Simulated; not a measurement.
A computed series for BeSe: thickness series

The parent structure is BeSe in the zinc blende structure (space group F-43m, No. 216; a = 5.1777 Å). Axes: x, y, z lie along the cube axes.

Free-standing slabs (2 atom(s) a layer) normal to [110] with 15 Å of vacuum; in-plane cell held at bulk.

All numbers come from PBE (PAW; 420 eV plane waves; no SOC).

Notes on the quantities. excess energy per area of both faces: slab less bulk energy over the cell's area: twice a surface energy.

```json
[
 {"case": "base", "excess energy per area of both faces": "–", "band gap": "2.67 eV", "shortest interatomic distance": "2.242 Å", "gap character": "–", "smallest direct gap": "4.22 eV"},
 {"case": "1 layer", "excess energy per area of both faces": "–", "band gap": "2.58 eV", "shortest interatomic distance": "1.999 Å", "gap character": "direct at U", "smallest direct gap": "–"},
 {"case": "2 layers", "excess energy per area of both faces": "0.71 J/m²", "band gap": "?", "shortest interatomic distance": "2.138 Å", "gap character": "indirect, Γ → k = (0.444, 0, 0) in the run's primitive reciprocal basis", "smallest direct gap": "4.07 eV"},
 {"case": "3 layers", "excess energy per area of both faces": "1.05 J/m²", "band gap": "?", "shortest interatomic distance": "2.164 Å", "gap character": "indirect, Γ → X", "smallest direct gap": "2.24 eV"},
 {"case": "4 layers", "excess energy per area of both faces": "0.98 J/m²", "band gap": "2.60 eV", "shortest interatomic distance": "2.166 Å", "gap character": "indirect, Γ → k = (0.444, 0, 0) in the run's primitive reciprocal basis", "smallest direct gap": "3.20 eV"},
 {"case": "5 layers", "excess energy per area of both faces": "0.99 J/m²", "band gap": "2.22 eV", "shortest interatomic distance": "2.163 Å", "gap character": "indirect, Γ → X", "smallest direct gap": "2.93 eV"},
 {"case": "6 layers", "excess energy per area of both faces": "0.98 J/m²", "band gap": "2.41 eV", "shortest interatomic distance": "2.164 Å", "gap character": "indirect, Γ → k = (0.444, 0, 0) in the run's primitive reciprocal basis", "smallest direct gap": "2.99 eV"},
 {"case": "7 layers", "excess energy per area of both faces": "0.99 J/m²", "band gap": "2.23 eV", "shortest interatomic distance": "2.164 Å", "gap character": "indirect, Γ → X", "smallest direct gap": "2.94 eV"}
]
```

Question: Fill in the withheld entries from the trend.

Answer: 
- 2 layers, band gap: 3.48 eV
- 3 layers, band gap: 1.83 eV

Slab and bulk use different k-meshes, which limits the precision of the excess energy. Stability against distortions was not tested. Labels are those of the standard path for the cell's own space group.
